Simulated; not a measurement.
Antifluorite Li₂Se, relaxed (plane waves) with several semilocal functionals. Each gives its own volume and its own bulk modulus:

```csv
level,V0 (Å³/atom),bulk modulus (GPa),ln V0,ln B0
LDA,16.678,38.49,2.8141,3.6504
PBEsol,17.510,35.12,2.8628,3.5588
PBE,18.057,33.69,2.8935,3.5172
```

Fit a straight line to ln B0 against ln V0. What does it predict for r²SCAN, whose volume is 17.867 Å³/atom?

With x = ln V0 and y = ln B0: means 2.85680 and 3.57547; Σ(Δx Δy) = -0.005438, Σ(Δx²) = 0.003206, so the slope is -1.70. At x = 2.8830 the line gives y = 3.57547 + (-1.70) × (2.8830 − 2.85680) = 3.5309, or 34.15 GPa. The run with r²SCAN gives 35.27 GPa, +3.3 % from the line. The rows used scatter about it by up to 0.6 %, while the largest value lies 14 % above the smallest. For comparison, PBE's own equation of state has B′ = 3.9, the slope −d ln B/d ln V at a fixed functional; the two needn't agree, since functionals also differ at one volume.

The program's density-functional and Hartree–Fock values are scalar-relativistic unless marked +SOC, with PAW data made under PBE.

The program is a code for electronic structure.
